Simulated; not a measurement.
**A computed series for CsSnI3: response to strain**

Base system: CsSnI3 in the cubic perovskite structure (space group Pm-3m, No. 221; a = 6.131 Å).

Strains are applied to the cell and any free atomic positions relax.

The values are results of an electronic-structure code, PBEsol, PAW, cutoff 420 eV, spin-orbit coupling left out, not measurements.

```json
[
 {"isotropic strain (%)": "0", "pressure (GPa)": "0.0"},
 {"isotropic strain (%)": "0.6", "pressure (GPa)": "-0.3"},
 {"isotropic strain (%)": "1.2", "pressure (GPa)": "?"},
 {"isotropic strain (%)": "1.8", "pressure (GPa)": "-0.9"},
 {"isotropic strain (%)": "2.4", "pressure (GPa)": "-1.1"},
 {"isotropic strain (%)": "3", "pressure (GPa)": "-1.3"}
]
```

Problem. Fit P = P₀ − Bδ + Cδ² with δ = (1 + ε)³ − 1 to the rows shown and predict the withheld row.

Solution. Least squares on the printed values gives P₀ = 0.0 GPa, B = 19.2 GPa, C = 55.0 GPa (largest residual 0.0 GPa); this predicts -0.6 GPa, and the run gives -0.6 GPa, in agreement.

Whether these cells are dynamically stable was not tested. Many cubic perovskites are stable only at high temperature; tilts and polar distortions were not tested.
